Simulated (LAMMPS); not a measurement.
Consider a melt of Cu (fcc), 2048 atoms, cooled from 2040 K to 300 K at 1e+14 K/s, at zero pressure in molecular dynamics.

Computed with classical MD, pair style eam/alloy, file CuNi.eam.alloy; code LAMMPS.

Task: Estimate the state found, the volume per atom, the coordination number for this model.

Result: state found: mostly glassy, with about 22% of the atoms in crystal-like surroundings and no freezing step in the volume on cooling; volume per atom: 12.4 Å³ (one sample); coordination number: 12.9 (counted to 3.34 Å).

Caution: the cell keeps the atom count and shape of the starting crystal, which eases freezing.
